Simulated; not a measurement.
Base system: HgS in the zinc blende structure (space group F-43m, No. 216; a = 5.992 Å). Axes: x, y, z lie along the cube axes.

Method: PBE, no SOC.

Strains are applied to the cell and any free atomic positions relax; under biaxial strain the out-of-plane vector relaxes too.

One change was made to it. Results:

The energy grows by 1.5 meV/atom; the volume per atom rises by 0.196 Å³ (26.89 Å³ → 27.08 Å³); the pressure (mean of the normal stresses, compression positive) goes from zero to -0.4 GPa.

**Question.** Which change produced these results?
A. biaxial strain −3.00 %, plane normal [001], relaxed out of plane
B. biaxial strain +1.50 %, plane normal [001], relaxed out of plane
C. biaxial strain −1.50 %, plane normal [001], relaxed out of plane
D. biaxial strain +0.50 %, plane normal [001], relaxed out of plane
E. biaxial strain −0.50 %, plane normal [001], relaxed out of plane

**Answer.** B, biaxial strain +1.50 %, plane normal [001], relaxed out of plane. For comparison, the volume per atom in the other runs: biaxial strain −3.00 %, plane normal [001], relaxed out of plane gives 26.39 Å³; biaxial strain −0.50 %, plane normal [001], relaxed out of plane gives 26.81 Å³; biaxial strain −1.50 %, plane normal [001], relaxed out of plane gives 26.65 Å³; biaxial strain +0.50 %, plane normal [001], relaxed out of plane gives 26.96 Å³.

The mesh was chosen for an insulator and is coarse for the gapless case. No phonon test of stability was made. The final runs are not spin-polarised. Gaps under 0.05 eV, about the width of the smearing, are given as zero.
